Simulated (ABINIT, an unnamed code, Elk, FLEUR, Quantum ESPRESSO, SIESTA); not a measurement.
ScIn (P4/mmm, 2 atoms in the cell) computed with different codes at matched settings

Self-consistent single point.

```xyz
2
Lattice="3.2441 0.0000 0.0000 0.0000 3.2441 0.0000 0.0000 0.0000 4.4472" Properties=species:S:1:pos:R:3 pbc="T T T"
Sc     0.0000     0.0000     0.0000
In     1.6221     1.6221     2.2236
```
Moments meant for the start (each program seeds them in its own way; μB, in the order of the atoms Sc In): 1.0 0.0.

All programs got the same cell, k-point mesh and kind of occupations, and the same starting moments (in the unnamed code's words: kpoints.mp_grid.grid = 8 8 6; magnetization.spin_polarized = true; scf.occupations.method = gaussian; scf.occupations.width = 0.2 eV); potentials, basis and cutoffs are each program's usual ones.

```json
[
 {"code": "Elk", "model": "PBEsol, all-electron FP-LAPW, Elk's shipped species files, APW+lo basis with extra local orbitals", "pressure (GPa)": "–", "size of the net moment (μB/atom)": "0.00", "k-points": "60", "cutoff": "rgkmax 7.5"},
 {"code": "Quantum ESPRESSO", "model": "PBEsol, PseudoDojo standard norm-conserving (PBESOL) pseudopotentials", "pressure (GPa)": "-5.02", "size of the net moment (μB/atom)": "0.14", "k-points": "60", "cutoff": "80 Ry"},
 {"code": "SIESTA", "model": "GGA PBEsol, numerical atomic orbitals DZP, PseudoDojo PBEsol standard norm-conserving potentials (rewritten from UPF to PSML)", "pressure (GPa)": "-5.98", "size of the net moment (μB/atom)": "0.13", "k-points": "223", "cutoff": "grid 400 Ry"},
 {"code": "FLEUR", "model": "PBEsol, all-electron FLAPW (FLEUR), scalar-relativistic valence", "pressure (GPa)": "–", "size of the net moment (μB/atom)": "0.13", "k-points": "60", "cutoff": "Kmax 4 1/bohr"},
 {"code": "unnamed code", "model": "PBEsol, PAW files made with PBE", "pressure (GPa)": "-5.09", "size of the net moment (μB/atom)": "0.14", "k-points": "60", "cutoff": "420 eV"},
 {"code": "ABINIT", "model": "PBEsol, norm-conserving pseudopotentials (PseudoDojo nc-sr-04 PBEsol standard)", "pressure (GPa)": "-5.02", "size of the net moment (μB/atom)": "0.14", "k-points": "60", "cutoff": "39 Ha"}
]
```

A dash marks a value that a program does not give, or that is left out as unsure.

The spread over the programs that give each value: pressure within 0.96 GPa; size of the net moment within 0.14 μB/atom (nearly all of it from Elk, whose run ended non-magnetic).

The starting cell comes from a database of computed structures (which also holds hypothetical and non-ambient phases and stackings), without a prior relaxation at this level. Its lattice was rescaled by a random factor within 2.5 % of one. On the unnamed code's run: The moments shrank to a small part of their start, a low-spin state that need not be the lowest. In the base run, with a pressure of about -5 GPa the cell is away from its equilibrium volume at this level.

Q: Why do the programs differ, and what cannot be compared?

A: In the net moment, Elk stands apart: its run ended without a moment, while the others kept a small one, so it describes another magnetic state, and this gap is no measure of potentials or basis. The smaller differences among the other programs can come from the potentials, where these differ, and from what each basis and cutoff leave unconverged. The valence holds different numbers of electrons (Quantum ESPRESSO 24, SIESTA 24, FLEUR 32, the unnamed code 24, ABINIT 24). The zero of total energies and Fermi levels follows the potentials and each program's conventions, so they are not compared here. SIESTA uses small atom-centred bases, whose incompleteness enters pressures, forces and empty levels differently from a plane-wave cutoff. Elk and FLEUR treat all electrons, but the usual bases taken here (sphere radii, linearisation, local orbitals, empty states) were not tested for convergence, so the values are no reference for the others. The unnamed code's pressure is given at a fixed set of plane waves, as the other plane-wave codes print theirs. Site moments depend on each program's spheres or projections; the total moment of the cell does not. The programs reduce the same mesh by symmetry to different extents, which changes the work and not the result.

Left out of this page: GPAW (failed or unconverged).

Keys are those of the unnamed code.
